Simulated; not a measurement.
# Pb-slab (1×1) on SnS2 (1×1), started at parallel, shifted by (1/3,2/3) (SnS2 octahedral (1T); facing Pb atop S, held by symmetry; layers strained to one cell); the local minimum reached from a spacing of 2.9 Å, and another start can end elsewhere

Method: PBE+D3(BJ) (plane waves to 420 eV, PAW). No spin–orbit coupling; with elements this heavy it can move edges by tenths of an eV. Its k-point mesh 15×15×1, Fermi–Dirac width 0.05 eV. A dipole correction is on.

- gap between facing atomic planes = 3.07 Å
- step of the vacuum level across the stack (top less bottom) = -1.14 eV
- in-plane strain of Pb-slab against the same thin slab relaxed alone = +5.6 %
- interaction energy of the frozen layers = -35.8 meV/Å²
- interaction energy without the D3 term at this geometry = -11.5 meV/Å²
- work functions of the lower and upper faces = 5.13 and 3.99 eV
- electron and hole barriers of SnS2, by shifting the isolated sheet's edges rigidly with the potential inside it = -0.12 and 1.59 eV
- work function of the Pb-slab alone, frozen as in the stack, at the face that meets SnS2 = 3.82 eV
- electron barrier by the Schottky–Mott rule, from the layers frozen as in the stack = -1.49 eV

```xyz
7
Lattice="3.6643 0.0000 0.0000 -1.8321 3.1734 0.0000 0.0000 0.0000 32.4510" Properties=species:S:1:pos:R:3 pbc="T T T"
S      1.8321     1.0578     8.8698
Sn     0.0000     0.0000    10.3441
S      0.0000     2.1156    11.8781
Pb     0.0000     2.1156    14.9523
Pb     1.8321     1.0578    17.9392
Pb     0.0000     0.0000    20.6560
Pb     0.0000     2.1156    23.4224
```
